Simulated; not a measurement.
A relaxation of the atoms of wurtzite MgSe (P6_3mc, lowered to P3m1 by moving one atom; 4 atoms in the cell) with the program.

Level of theory: LDA (PW92), default PAW files made with PBE (plane waves).

The change in words: one atom moved by 0.15 angstrom; relax: default → atoms; relax.f_tol: default → 0.2 eV/Å. Reference geometry:
```
MgSe
1.0
    4.23413     0.00000     0.00000
   -2.11707     3.66687     0.00000
    0.00000     0.00000     6.83717
Mg Se
2 2
Direct
  0.66667   0.33333   0.49831
  0.33333   0.66667   0.99831
  0.66667   0.33333   0.87669
  0.33333   0.66667   0.37669
```

Reference input (self-consistent single point, DFT, LDA (PW92), plane waves, default PAW files made with PBE): basis.ecutwfc = 420 eV; kpoints.mp_grid.grid = 7 7 4; hamiltonian.xc = lda; hamiltonian.pseudopotentials = {kind: paw} (the program's default PAW files); scf.occupations.method = fixed. This run's input differs from it in these lines:

```diff
@@ -7,3 +7,3 @@
   atoms:
-    - { symbol: Mg, position: [0.66666700, 0.33333300, 0.49831000] }
+    - { symbol: Mg, position: [0.66666700, 0.33333300, 0.52024900] }
     - { symbol: Mg, position: [0.33333300, 0.66666700, 0.99831000] }
@@ -23,2 +23,4 @@
     method: fixed
+relax:
+  f_tol: 0.2
 output:
```

The program printed (abridged):

```
   [... SCF lines of the steps left out ...]
relax step   1: F+E_penalty+E_count = -14574.58331578 eV  Δ(F+E_penalty+E_count) = +0.000e0 eV  max|allowed force component| = 1.107e0 eV/Å  Δτ_max = 0.0000 Å  (6 SCF iters, dr2 threshold 1.00e-4 eV, accepted)
relax step   2: F+E_penalty+E_count = -14574.65064407 eV  Δ(F+E_penalty+E_count) = -6.733e-2 eV  max|allowed force component| = 3.417e-1 eV/Å  Δτ_max = 0.1035 Å  (5 SCF iters, dr2 threshold 7.67e-5 eV, accepted)
relax step   3: F+E_penalty+E_count = -14574.65990980 eV  Δ(F+E_penalty+E_count) = -9.266e-3 eV  max|allowed force component| = 3.107e-2 eV/Å  Δτ_max = 0.0371 Å  (6 SCF iters, accepted)
the relaxation is at rest under the 6 symmetry operations that the run kept from its start: a minimum is not shown …
Free energy (F): -14574.659910 eV
Internal energy: -14574.659910 eV  (E = F + TS)
E sigma→0 (E₀):  -14574.659910 eV
Fermi energy:    3.876773 eV
--- Forces (eV/Å), atoms counted from 1 ---
  atom   1  Mg     0.00000000     0.00000000    -0.02811209
  atom   2  Mg    -0.00000000    -0.00000000    -0.02556731
  atom   3  Se     0.00000000     0.00000000     0.03109243
  atom   4  Se     0.00000000    -0.00000000     0.02268193
--- Stress (GPa, compression-positive) ---
       -2.230576      -0.000000      -0.000000
        0.000000      -2.230576       0.000000
   [... lines left out ...]
  atoms:
    - { symbol: Mg, position: [0.6666666666666666, 0.3333333333333333, 0.5041440760533474] }
    - { symbol: Mg, position: [0.3333333333333333, 0.6666666666666666, 1.0041197723473658] }
    - { symbol: Se, position: [0.6666666666666666, 0.3333333333333333, 0.8817614036939329] }
    - { symbol: Se, position: [0.3333333333333333, 0.6666666666666666, 0.3819137479053535] }
```

The run converged.  The full log also holds: “iter 4 did not close the SCF: its close was put off for the readings that it lacked (scf_convergence_deferred on its scf_iter line)”. The full log also holds: “iter 5 did not close the SCF: its close was put off for the readings that it lacked (scf_convergence_deferred on its scf_iter line)”.

Summary of the result:
| Property | Value |
|---|---|
| Free energy E − TS (on the zero of these files) | -14574.6599 eV |
| Top of the valence band (on the code's own zero) | 3.88 eV |
| Gap on the k-point mesh | 2.36 eV |
| Pressure | -2.19 GPa |
| Largest force (vector length) | 0.031 eV/Å |
| Relaxation steps | 3 |

The starting cell comes from a database of computed structures (which also holds hypothetical and non-ambient phases and stackings), without a prior relaxation at this level. Its lattice was rescaled by up to half a per cent. For this run, on top of that: one atom moved by 0.15 angstrom. The relaxation keeps the symmetry of its start, so its end need not be a minimum. The program's pressure includes its estimate of the finite-basis (Pulay) stress.

Keys are those of the program.
